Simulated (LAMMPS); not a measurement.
Consider a symmetric tilt boundary about [001] in Al (fcc), boundary plane (11 3 0) of one grain on (11 -3 0) of the other (0 K).

Method: classical force field (static), pair style eam/alloy, file AlCu.eam.alloy (LAMMPS).

```yaml
boundary energy (lowest found): 0.455 J/m²
excess_volume: 0.33 Å
"Σ": 65
rotation_about_the_axis: 30.51 °
disorientation (full cubic symmetry): 30.51 °
largest_excess_energy_of_an_atom: 0.17 eV
lattice constant at 0 K: 4.050 Å
cost: very roughly 70 core-seconds
```

Potential: file AlCu.eam.alloy of the LAMMPS distribution; its header cites Cai and Ye, Phys Rev B, 54, 8398-8410 (1996).
